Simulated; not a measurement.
## Habitual settings against a tight run: a (001) slab of Si (cut from a parent of space group no. 194; 8 atoms in the cell)

Self-consistent single point.

```
CELL_PARAMETERS angstrom
      3.78994     0.00000     0.00000
     -1.89497     3.28219     0.00000
      0.00000     0.00000    24.29690
ATOMIC_POSITIONS crystal
  Si 0.33333 0.66667 0.45126
  Si 0.66667 0.33333 0.41842
  Si 0.66667 0.33333 0.32095
  Si 0.33333 0.66667 0.28810
  Si 0.33333 0.66667 0.71190
  Si 0.66667 0.33333 0.67905
  Si 0.66667 0.33333 0.58158
  Si 0.33333 0.66667 0.54874
```

Level of theory: PBEsol, default PAW files made with PBE (plane waves).

Base settings: basis.ecutwfc = 420 eV; kpoints.mp_grid.grid = 5 5 1; hamiltonian.xc = pbesol; hamiltonian.pseudopotentials = {kind: paw} (the program's default PAW files); scf.occupations.method = methfessel_paxton; scf.occupations.width = 0.1 eV.

Tight run (finer mesh or higher cutoff; not a proven limit): basis.ecutwfc: 420 eV → 590 eV; kpoints.mp_grid.grid: 5 5 1 → 7 7 1; scf.convergence.dr2_threshold: default (1e-07 eV) → 1e-09 eV. It gave Fermi level (on the code's own zero) 0.87 eV; pressure averaged over the cell with its vacuum 0.62 GPa; largest force (vector length) 0.564 eV/Å.

Quick runs, as changes from the base:
- A: the base itself
- B: basis.ecutwfc: 420 eV → 250 eV; kpoints.mp_grid.grid: 5 5 1 → 6 6 1; hamiltonian.xc: pbesol → lda [LDA (PW92)]
- C: basis.ecutwfc: 420 eV → 335 eV; kpoints.mp_grid.grid: 5 5 1 → 6 6 1
- D: basis.ecutwfc: 420 eV → 210 eV; kpoints.mp_grid.grid: 5 5 1 → 4 4 1; scf.occupations.width: 0.1 eV → 0.272 eV
- E: kpoints.mp_grid.grid: 5 5 1 → 4 4 1; scf.occupations.method: methfessel_paxton → fermi_dirac; scf.occupations.width: 0.1 eV → 0.136 eV

Energies are extrapolated to zero smearing width, which holds to low order in the width alone.

Dashes: energy of B, another energy zero.

† marks runs with another functional, U, potentials or spin treatment: their distance from the tight run is not a convergence error alone.

The count of work is k-points × plane waves × bands × iterations; it is no time. 

The starting cell comes from a database of computed structures (which also holds hypothetical and non-ambient phases and stackings), without a prior relaxation at this level. The slab is cut from that crystal, and its faces are unrelaxed. Its lattice was rescaled in the plane by a random factor within 2.5 % of one. Spin polarisation is off, though cut faces can carry moments; the slab shows no gap. Without a gap this mesh is coarse (it stands for a supercell whose shortest in-plane vector is 19 Å).

| run | energy less tight (meV/atom) | largest miss in a force vector (eV/Å) | count of work / tight |
|---|---|---|---|
| A | 16.6 | 0.102 | 0.34 |
| B† | – | 0.111 | 0.26 |
| C | 17.9 | 0.116 | 0.38 |
| D | 193.2 | 0.331 | 0.096 |
| E | 56.9 | 0.234 | 0.22 |

Among the runs at the tight run's level, the energy misses run from 16.6 to 193.2 meV/atom.

Left out of this page: 1 run of the series failed or unconverged.

Keys are those of the program.
